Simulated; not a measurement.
L1₂ (Cu3Au-type) Pd₃Fe was calculated with PBEsol-D3(BJ) (plane waves, PAW).

Numerical settings: plane-wave cutoff 520 eV, 14×14×14 k mesh, Fermi–Dirac smearing 0.05 eV, spin-polarised with parallel moments, scalar-relativistic PAW data made under PBE.

Properties against volume:

```tsv
V (Å³/atom)	P (GPa)	moment (μB per cell of 4 atoms)
12.764	16.01	4.18
13.035	10.03	4.20
13.307	4.73	4.22
13.579	0.03	4.24
13.850	-4.12	4.26
14.122	-7.79	4.27
14.393	-11.03	4.29
```

The program is a first-principles code.
